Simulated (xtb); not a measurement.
xtb 6.7.1, GFN1-xTB: W(NMe)(NtBu)(Cl)(Br) (C[N]=[W]([Cl])([Br])=[N]C(C)(C)C), 22 atoms. The geometry is a generated start, not checked to be a minimum at this level.

```yaml
method: GFN1-xTB
"--acc": 1 (default)
"--etemp (K)": 300 (default)
detailed input (--input): "none: ANC optimiser, Lindh (1995) Hessian, microcycle=20, maxdispl=1.0, hlow=0.01 (default)"
basis_functions: 82
valence_electrons: 62
```

```xyz
22

W     -1.5966     0.7843     1.2284
N     -2.5684    -0.3065     0.2112
C     -3.1301    -1.2091    -0.7188
H     -2.3498    -1.7335    -1.2882
H     -3.7383    -1.9595    -0.1996
H     -3.7799    -0.6793    -1.4262
N      0.1331     0.8268     0.7961
C      1.2248     0.3313     0.0496
C      1.1671     0.9619    -1.3544
C      2.5648     0.6551     0.7279
C      1.0353    -1.1972    -0.0495
H      1.9201     0.5219    -2.0042
H      0.1722     0.7961    -1.7758
H      1.3411     2.0345    -1.2852
H      3.3896     0.2499     0.1486
H      2.6889     1.7317     0.8147
H      2.5845     0.2223     1.7258
H      1.8190    -1.6520    -0.6496
H      1.0505    -1.6285     0.9526
H      0.0594    -1.3981    -0.4985
Cl    -2.3865     2.8682     1.1586
Br    -1.6008    -0.2203     3.4365
```

Charge 0 and multiplicity 1 are set for this test and not shown to be the ground state.

The structure is relaxed from this start with --opt LEVEL for the levels crude, sloppy, loose, lax, normal, tight, vtight, extreme, once each. Up to the end of the extreme run atoms move by at most 0.28 Å along an axis.

Question: What is the loosest level that ends within 5 meV of the extreme run, and how many cycles does it take?

Answer: sloppy: 10 cycles against 68, ending 1.6 meV above.

```csv
level,cycles,energy above the extreme run (meV),gradient norm (eV/Å)
crude,6,19,0.23
sloppy,10,1.6,0.070
loose,10,1.6,0.070
lax,11,1.2,0.062
normal,15,0.49,0.028
tight,17,0.45,0.012
vtight,44,0.13,0.0066
extreme,68,—,0.0016
```
